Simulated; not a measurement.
A set of cells, compared by their work function (top / bottom face where they differ).

Cell A: a slab of TiSi2 (Fddd) cut along (001), 24 atoms, oblique cell of 9.57 × 4.78 Å (39.8 Å²), symmetry P2/c within 0.02 Å, 6.4 Å thick under 16 Å of vacuum, in-plane vectors held at the crystal's; planes from bottom to top: Ti2Si4 × 4; all atoms within 0.5 Å of the crystal's sites, so no reconstruction; spin state with PBE: run without spin, k-point mesh 4×7×1.
```
CELL_PARAMETERS angstrom
      9.56661     0.00000     0.00000
     -2.36741     4.15637     0.00000
      0.00000     0.00000    22.41936
ATOMIC_POSITIONS crystal
  Si 0.08791 0.86199 0.64334
  Si 0.41209 0.13801 0.64334
  Si 0.41209 0.63801 0.35666
  Si 0.08791 0.36199 0.35666
  Si 0.33279 0.34079 0.45250
  Si 0.16721 0.65921 0.45250
  Si 0.16721 0.15921 0.54750
  Si 0.33279 0.84079 0.54750
  Ti 0.25000 0.50000 0.64236
  Ti 0.25000 0.00000 0.35764
  Ti 0.00000 0.00000 0.44988
  Ti 0.00000 0.50000 0.55012
  Si 0.58791 0.86199 0.64334
  Si 0.91209 0.13801 0.64334
  Si 0.91209 0.63801 0.35666
  Si 0.58791 0.36199 0.35666
  Si 0.83279 0.34079 0.45250
  Si 0.66721 0.65921 0.45250
  Si 0.66721 0.15921 0.54750
  Si 0.83279 0.84079 0.54750
  Ti 0.75000 0.50000 0.64236
  Ti 0.75000 0.00000 0.35764
  Ti 0.50000 0.00000 0.44988
  Ti 0.50000 0.50000 0.55012
```

Cell B: a slab of TiSi2 (Fddd) cut along (001), 28 atoms, oblique cell of 9.57 × 4.78 Å (39.8 Å²), symmetry P1 within 0.02 Å, 9.3 Å thick under 16 Å of vacuum, in-plane vectors held at the crystal's; planes from bottom to top: Ti2Si4 × 4 | H3N; added, foreign or displaced atoms, above the top plane: NH3 bound through N to 1 Ti at 2.27 Å; spin state with PBE: run without spin, k-point mesh 4×7×1.
```yaml
crystal:
  lattice:
    - [9.56661, 0.00000, 0.00000]
    - [-2.36741, 4.15637, 0.00000]
    - [0.00000, 0.00000, 25.06797]
  atoms:
    - { symbol: Si, position: [0.09324, 0.88041, 0.57286] }
    - { symbol: Si, position: [0.43189, 0.19310, 0.57791] }
    - { symbol: Si, position: [0.42711, 0.68402, 0.31601] }
    - { symbol: Si, position: [0.09805, 0.38586, 0.31978] }
    - { symbol: Si, position: [0.33609, 0.34594, 0.40215] }
    - { symbol: Si, position: [0.17128, 0.66642, 0.40602] }
    - { symbol: Si, position: [0.17257, 0.16914, 0.48814] }
    - { symbol: Si, position: [0.33535, 0.84235, 0.49282] }
    - { symbol: Ti, position: [0.24958, 0.50421, 0.57826] }
    - { symbol: Ti, position: [0.24807, 0.00644, 0.31928] }
    - { symbol: Ti, position: [0.00150, 0.99345, 0.40042] }
    - { symbol: Ti, position: [0.00061, 0.49407, 0.49265] }
    - { symbol: Si, position: [0.57784, 0.81053, 0.57633] }
    - { symbol: Si, position: [0.89920, 0.10394, 0.57395] }
    - { symbol: Si, position: [0.90276, 0.60132, 0.31944] }
    - { symbol: Si, position: [0.57485, 0.30168, 0.31608] }
    - { symbol: Si, position: [0.83166, 0.31916, 0.40536] }
    - { symbol: Si, position: [0.66470, 0.64061, 0.40204] }
    - { symbol: Si, position: [0.66525, 0.14037, 0.49080] }
    - { symbol: Si, position: [0.83251, 0.82279, 0.48752] }
    - { symbol: Ti, position: [0.75508, 0.48148, 0.57347] }
    - { symbol: Ti, position: [0.75377, 0.97893, 0.31912] }
    - { symbol: Ti, position: [0.49991, 0.99244, 0.40491] }
    - { symbol: Ti, position: [0.50123, 0.49256, 0.48862] }
    - { symbol: N, position: [0.24289, 0.53166, 0.66850] }
    - { symbol: H, position: [0.32010, 0.76423, 0.67965] }
    - { symbol: H, position: [0.28238, 0.38819, 0.68515] }
    - { symbol: H, position: [0.13054, 0.46468, 0.68277] }
```

Cell C: a slab of TiSi2 (Fddd) cut along (001), 28 atoms, oblique cell of 9.57 × 4.78 Å (39.8 Å²), symmetry P1 within 0.02 Å, 8.7 Å thick under 16 Å of vacuum, in-plane vectors held at the crystal's; planes from bottom to top: Ti2Si4 × 4 | H3N; added, foreign or displaced atoms, above the top plane: NH2 bound through N to 1 Si at 1.90 Å and 1 Ti at 2.24 Å; H bound to 1 Si at 1.54 Å; spin state with PBE: run without spin, k-point mesh 4×7×1.
```yaml
crystal:
  lattice:
    - [9.56661, 0.00000, 0.00000]
    - [-2.36741, 4.15637, 0.00000]
    - [0.00000, 0.00000, 24.38921]
  atoms:
    - { symbol: Si, position: [0.08319, 0.87404, 0.58945] }
    - { symbol: Si, position: [0.42144, 0.13942, 0.58389] }
    - { symbol: Si, position: [0.39786, 0.60515, 0.32629] }
    - { symbol: Si, position: [0.07057, 0.30564, 0.32396] }
    - { symbol: Si, position: [0.32649, 0.32547, 0.41503] }
    - { symbol: Si, position: [0.15669, 0.64159, 0.41445] }
    - { symbol: Si, position: [0.16307, 0.15946, 0.50334] }
    - { symbol: Si, position: [0.32667, 0.83333, 0.50048] }
    - { symbol: Ti, position: [0.25992, 0.50670, 0.59119] }
    - { symbol: Ti, position: [0.24736, 0.97989, 0.32797] }
    - { symbol: Ti, position: [0.99657, 0.99924, 0.41496] }
    - { symbol: Ti, position: [0.99129, 0.49287, 0.50759] }
    - { symbol: Si, position: [0.59384, 0.84960, 0.59522] }
    - { symbol: Si, position: [0.90075, 0.13395, 0.60007] }
    - { symbol: Si, position: [0.92191, 0.68722, 0.32402] }
    - { symbol: Si, position: [0.59454, 0.39080, 0.32743] }
    - { symbol: Si, position: [0.83000, 0.34781, 0.41394] }
    - { symbol: Si, position: [0.66858, 0.67611, 0.41503] }
    - { symbol: Si, position: [0.66037, 0.16111, 0.49922] }
    - { symbol: Si, position: [0.83067, 0.83973, 0.50253] }
    - { symbol: Ti, position: [0.74512, 0.49090, 0.58555] }
    - { symbol: Ti, position: [0.74484, 0.01495, 0.32623] }
    - { symbol: Ti, position: [0.49481, 0.99466, 0.40985] }
    - { symbol: Ti, position: [0.49788, 0.50714, 0.50327] }
    - { symbol: N, position: [0.45153, 0.67097, 0.65574] }
    - { symbol: H, position: [0.46053, 0.49656, 0.67729] }
    - { symbol: H, position: [0.45882, 0.84363, 0.68228] }
    - { symbol: H, position: [0.92930, 0.26081, 0.65955] }
```

Plane-wave PAW calculations with the program, its PAW set soft_1, cutoff 420 eV, 500 eV for r2SCAN. The structures are at rest with PBE, within the held lattices; other levels are single points on them. Neutral cells; Fermi-Dirac smearing of at most 0.05 eV in the solids, energies taken to zero width. The lattices are those relaxed with PBE, so at other levels the solids can be strained, which adds to the spread. Larger cells are relaxed from a start prepared with the learned potential CHGNet till forces fall under 0.03 eV/Å, which some starts already meet. Cells are local rest points, mostly with their start's symmetry. Values are for these cell sizes. A dispersion term ran beside these levels; it doesn't touch the electrons. Vacuum level less Fermi level; the slabs are metallic.

Task: What does r2SCAN give for the work function (top / bottom face where they differ) of each cell (eV)?

Result: 
| cell | r2SCAN |
|---|---|
| A | 3.65 |
| B | 2.12 / 3.74 |
| C | 3.14 / 3.77 |

With r2SCAN the top face's value is lowest for B and highest for A.

Task: Does the picture change with the functional?

Result: 
```tsv
system	PBE
A	3.67
B	2.23 / 3.75
C	3.17 / 3.77
```

With PBE the top face's value is lowest for B and highest for A.
